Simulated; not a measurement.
## Co on the 1x1 (10-10) surface of wurtzite AlN (cut with top plane Al + N), one in a 2x1 cell, started at the site 'hollow Al'

These are PBE (plane waves to 420 eV, PAW) values and carry that method's errors.

Model: 33-atom slab, 8.9 Å thick at the start under the adsorbate (thin: gaps and levels are the slab's own), 3x4x1 mesh, Fermi-Dirac 0.01 eV, dipole correction, 16 atoms held, the rest relaxed; no symmetry held; spin-polarised, ending with about 3.0 μB a cell; orders that need a larger cell were not tried, no spin-orbit, no U, no dispersion correction. At the end it is bonded to Al + N. In PBE it is, or lies within 0.03 eV of, the lowest of the starts that converged.

* **adsorption energy against an atom of hcp Co, ferromagnetic**: 56.4 kcal/mol
* **change of the step from the bottom to the top vacuum level, against the clean slab**: -0.13 eV
* **energy released by relaxation**: 0.87 eV
* **height of the binding atom over the mean of the host atoms within 0.3 Å of the top one**: 1.544 Å
* **magnetic moment of the cell**: 3.00 μB
* **nearest host atoms of the binding atom**: N at 1.89 Å, Al at 2.52 Å, Al at 2.91 Å
* **largest move of a host atom**: 0.34 Å
* **note**: in the relaxation the adsorbate left its starting site by 0.8 Å
* **cost**: roughly 28 core-minutes

A negative adsorption energy means that the adsorbate is more stable on the surface than in its reference.
